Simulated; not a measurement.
```yaml
crystal:
  lattice:
    - [3.37198, 0.00000, 0.00000]
    - [-1.68599, 2.92022, 0.00000]
    - [0.00000, 0.00000, 27.32000]
  atoms:
    - { symbol: S, position: [0.66667, 0.33333, 0.32517] }
    - { symbol: Ti, position: [0.00000, 0.00000, 0.37745] }
    - { symbol: S, position: [0.33333, 0.66667, 0.42961] }
    - { symbol: Se, position: [0.33333, 0.66667, 0.55129] }
    - { symbol: Ta, position: [0.66667, 0.33333, 0.61321] }
    - { symbol: Se, position: [0.33333, 0.66667, 0.67582] }
```

Values marked by level come from PBE+D3(BJ) (plane waves to 420 eV, PAW); PBE (plane waves to 420 eV, PAW); r2SCAN (plane waves to 500 eV, PAW). Geometries and values that name no level are of the first. Spin–orbit coupling is left out; the runs are not spin-polarised. Its k-point mesh 15×15×1, Fermi–Dirac width 0.05 eV. A dipole correction is on.

**Question.** Name the layers and their stacking, and give its binding.

**Answer.** TaSe2 (1×1) on TiS2 (1×1), started at antiparallel, no shift (TiS2 octahedral (1T); TaSe2 trigonal-prismatic (1H); facing Se atop S, which symmetry holds and which is mostly a maximum against sliding; layers strained to one cell).
| Quantity | Result |
|---|---|
| step of the vacuum level across the stack (top less bottom) | -0.39 eV |
| in-plane strain of TaSe2 against the same sheet relaxed alone | -1.9 % |
| interaction energy of the frozen layers | -24.6 meV/Å² |
| interaction energy without the D3 term at this geometry | +3.8 meV/Å² |
| interaction energy at r2SCAN, without a dispersion term, at this geometry | +1.0 meV/Å² |
| spacing and interaction energy when relaxed at plain PBE (a flat surface, so the spacing is loose) | 4.2 Å and -1.0 meV/Å² |
| work functions of the lower and upper faces | 5.74 and 5.35 eV |
